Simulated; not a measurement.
AlB2-type YSi2 was calculated with PBE (plane waves, PAW).

Numerical settings: plane-wave cutoff 520 eV, scalar-relativistic PAW data made under PBE.

Computed at the level's own relaxed cell.

Estimate the lattice parameter a and lattice parameter c that the calculation returns.


lattice parameter a: 4.102 Å
lattice parameter c: 3.958 Å

Note: the relaxation could not lower the start's symmetry, so the cell can be a saddle point above a distorted one; the volume lies 9 % above that of the published cell.

Cost on a shared machine: around 120 core-seconds (rough).
